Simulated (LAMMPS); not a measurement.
LAMMPS 22 Jul 2025, classical MD, Born-Mayer-Huggins in the Tosi-Fumi form: NaCl, 1728 atoms.

| Quantity | Value |
|---|---|
| task | MD, nve |
| potential | Born-Mayer-Huggins in the Tosi-Fumi form |
| copies of the repeat unit | 6×6×6 |
| shape (slab and sphere leave vacuum in the box) | bulk |
| steps | 200 |
| timestep | 2 fs |
| neighbor skin | 2 Å |
| neigh_modify | every 1 delay 0 check yes |
| thermo | 50 |
| pair cutoff | 12 Å |
| newton | on (default) |
| atom_modify sort (bins of 2 Å where set) | 1000 (default) |
| comm_style | brick (default) |
| box | 33.8 × 33.8 × 33.8 Å |
| start | generated rock salt lattice, warmed in an untimed run |

All runs start from one configuration, warmed at this fixed volume for 1000 steps under a thermostat at 300 K. The reference run has a mean temperature of 290 K and a mean pressure of 0.5 GPa.

Differences are taken against the run with kspace_style = pppm, kspace_accuracy = 1e-08, kspace_modify order 7; no run here is proven converged. Single runs; times are not shown.

Settings tried, all else as in the reference:
- kspace_style = dsf, kspace_modify not set, damping = 0.1
- kspace_style = wolf, kspace_modify not set, damping = 0.2
- kspace_style = dsf, kspace_modify not set, damping = 0.3
- kspace_style = wolf, kspace_modify not set, damping = 0.1
- kspace_style = dsf, kspace_modify not set, damping = 0.2
- kspace_style = pppm/stagger, kspace_accuracy = 0.0001, kspace_modify order 5 diff ik (default)
- kspace_style = msm, kspace_accuracy = 0.0001, kspace_modify not set
- kspace_style = ewald, kspace_accuracy = 0.0001, kspace_modify not set
- kspace_style = wolf, kspace_modify not set, damping = 0.3

**Question.** Which of these stay within 1.0 meV/atom in energy, 10 meV/Å in forces on 48 atoms (largest component) of the reference run?

**Answer.** Within it: kspace_style = pppm/stagger, kspace_accuracy = 0.0001, kspace_modify order 5 diff ik (default); kspace_style = msm, kspace_accuracy = 0.0001, kspace_modify not set; kspace_style = ewald, kspace_accuracy = 0.0001, kspace_modify not set. Outside: kspace_style = wolf, kspace_modify not set, damping = 0.2; kspace_style = dsf, kspace_modify not set, damping = 0.2; kspace_style = wolf, kspace_modify not set, damping = 0.3; kspace_style = dsf, kspace_modify not set, damping = 0.3; kspace_style = dsf, kspace_modify not set, damping = 0.1; kspace_style = wolf, kspace_modify not set, damping = 0.1.

| setting | k-space grid | energy against the reference | difference in forces on 48 atoms (largest component) |
|---|---|---|---|
| the reference | 60×60×60 | — | — |
| kspace_style = pppm/stagger, kspace_accuracy = 0.0001, kspace_modify order 5 diff ik (default) | 15×15×15 | −0.0010 meV/atom | 0.43 meV/Å |
| kspace_style = msm, kspace_accuracy = 0.0001, kspace_modify not set | 16×16×16 | +0.10 meV/atom | 0.53 meV/Å |
| kspace_style = ewald, kspace_accuracy = 0.0001, kspace_modify not set | — | +0.012 meV/atom | 1.6 meV/Å |
| kspace_style = wolf, kspace_modify not set, damping = 0.2 | — | +0.75 meV/atom | 65 meV/Å |
| kspace_style = dsf, kspace_modify not set, damping = 0.2 | — | −1.7 meV/atom | 65 meV/Å |
| kspace_style = wolf, kspace_modify not set, damping = 0.3 | — | −2.1 meV/atom | 130 meV/Å |
| kspace_style = dsf, kspace_modify not set, damping = 0.3 | — | −2.1 meV/atom | 130 meV/Å |
| kspace_style = dsf, kspace_modify not set, damping = 0.1 | — | −29 meV/atom | 29 meV/Å |
| kspace_style = wolf, kspace_modify not set, damping = 0.1 | — | +80 meV/atom | 29 meV/Å |

Total energies are compared; such shifts often cancel in part in energy differences. MSM sets its own Coulomb cutoff to reach the accuracy. Energies and forces are those of the first step; by LAMMPS's own estimate the reference reaches a relative force accuracy of 1e-07. The tolerance is a choice made for this comparison.
